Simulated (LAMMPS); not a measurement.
One boundary with several potentials: a symmetric tilt boundary about [001] in Cu (fcc), boundary plane (10 7 0) of one grain on (10 -7 0) of the other, Σ149.

The levels:
- EAM-type CuNi.eam.alloy: classical force field (static), pair style eam/alloy, file CuNi.eam.alloy (LAMMPS); Onat and Durukanoglu, J Phys Cond Matt, 26, 035404 (2014)
- EAM-type Cu_mishin1.eam.alloy: classical force field (static), pair style eam/alloy, file Cu_mishin1.eam.alloy (LAMMPS); Mishin, Phys Rev B, 63, 224106 (2001)
- EAM-type universal-3 set of Foiles, Baskes and Daw: classical force field (static), pair style eam, the elements' _u3.eam files (universal-3 set of Foiles, Baskes and Daw) (LAMMPS); Foiles et al, Phys Rev B, 33, 7983 (1986)

```
potential                                               energy  excess volume  lattice constant
--------------------------------------------------  ----------  -------------  ----------------
EAM-type CuNi.eam.alloy                             0.737 J/m²         0.22 Å           3.615 Å
EAM-type Cu_mishin1.eam.alloy                       0.755 J/m²         0.21 Å           3.615 Å
EAM-type universal-3 set of Foiles, Baskes and Daw  0.732 J/m²         0.20 Å           3.615 Å
```
